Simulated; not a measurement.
Base system: Ga2S3 (space group Cc, No. 9).

```yaml
crystal:
  lattice:
    - [5.56123, -3.19646, 0.00000]
    - [5.56123, 3.19646, 0.00000]
    - [-3.60990, 0.00000, 6.00209]
  atoms:
    - { symbol: Ga, position: [0.73045, 0.86409, 0.38063] }
    - { symbol: Ga, position: [0.86409, 0.73045, 0.88063] }
    - { symbol: Ga, position: [0.35969, 0.55317, 0.37164] }
    - { symbol: Ga, position: [0.55317, 0.35969, 0.87164] }
    - { symbol: S, position: [0.75564, 0.56305, 0.49492] }
    - { symbol: S, position: [0.56305, 0.75564, 0.99492] }
    - { symbol: S, position: [0.40616, 0.23895, 0.48686] }
    - { symbol: S, position: [0.23895, 0.40616, 0.98686] }
    - { symbol: S, position: [0.91690, 0.08989, 0.01695] }
    - { symbol: S, position: [0.08989, 0.91690, 0.51695] }
```

Cartesian axes are those of the cell as printed.

Level of theory: PBEsol, PAW, 420 eV (spin-orbit coupling left out).

Modification: a pure shear with ε_xy = ε_yx = -0.0188, atoms relaxed at fixed cell.

Problem. Predict the new stress.

Solution. The stress (xx, yy, zz, yz, xz, xy; compression positive) comes out as (0.02, 0.10, -0.02, -0.07, 0.00, 0.82) GPa.

Problem. What happens to the valley order?

Solution. The valley order (the lowest conduction-band minima on the path, energy above the VBM, named in the base's zone) comes out as Γ 1.76 eV; L₂ (1/2, 0, 1/2) 2.32 eV; V₂ (0, 1/2, 0) 2.39 eV; V₂ (1/2, 0, 0) 2.40 eV.

The levels and masses belong to the bands next to the band gap. The cells carry an imposed strain or load. Whether these cells are dynamically stable was not tested.
